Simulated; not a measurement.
Start of a relaxation of rock-salt TiC (1 1 1) on rock-salt MgO (1 1 1) (film strained to the substrate, started from cuts of the bulks and a machine-learned relaxation; slabs Mg6O5 and C4Ti4, which can lie off the formulas), prepared with a machine-learned potential:

```
CELL_PARAMETERS angstrom
      3.00776     0.00000    -0.00791
      1.50388     2.60480     0.04511
      0.55809     1.14014    25.40437
ATOMIC_POSITIONS crystal
  Mg 0.55441 0.20914 0.05072
  Mg 0.90650 0.50502 0.15090
  Mg 0.25041 0.78734 0.24731
  Mg 0.59777 0.05832 0.34440
  Mg 0.94941 0.32007 0.44150
  Mg 0.30286 0.57702 0.53935
  O  0.23425 0.86302 0.10307
  O  0.57827 0.14735 0.19856
  O  0.92337 0.42482 0.29493
  O  0.27298 0.69129 0.39114
  O  0.62522 0.95241 0.48707
  C  0.97992 0.20196 0.59499
  C  0.32947 0.46964 0.69569
  C  0.67847 0.73972 0.79610
  C  0.02844 0.01073 0.89832
  Ti 0.65519 0.83647 0.64087
  Ti 0.00335 0.10604 0.74347
  Ti 0.35277 0.37671 0.84346
  Ti 0.70293 0.65336 0.94009
```

These are PBE (plane waves to 420 eV, PAW) values and carry that method's errors. Scalar-relativistic, without spin–orbit coupling; the runs are not spin-polarised. Its k-point mesh 12×12×1, Fermi–Dirac width 0.05 eV.

Held fixed: cell quantities a, b, gamma; free forces relaxed under 0.04 eV/Å.

### Question
What does it relax into, and how much energy is released?

### Answer
The energy falls by 0.182 eV, and the end has space group P1.

```
CELL_PARAMETERS angstrom
      3.00756     0.00056    -0.03622
      1.50382     2.60497     0.03662
      0.31869     1.19877    25.22131
ATOMIC_POSITIONS crystal
  Mg 0.48134 0.23753 0.04955
  Mg 0.84739 0.50574 0.14848
  Mg 0.21243 0.77496 0.24601
  Mg 0.57809 0.04359 0.34358
  Mg 0.94377 0.31237 0.44117
  Mg 0.30917 0.58142 0.53916
  O  0.16396 0.87249 0.09768
  O  0.52869 0.14238 0.19511
  O  0.89441 0.41085 0.29267
  O  0.26017 0.67940 0.39024
  O  0.62579 0.94833 0.48770
  C  0.99455 0.21016 0.59657
  C  0.36037 0.47751 0.69612
  C  0.72677 0.74390 0.79711
  C  0.09373 0.00910 0.89974
  Ti 0.67741 0.84475 0.64521
  Ti 0.04388 0.11052 0.74722
  Ti 0.40956 0.37828 0.84594
  Ti 0.77453 0.64714 0.94265
```
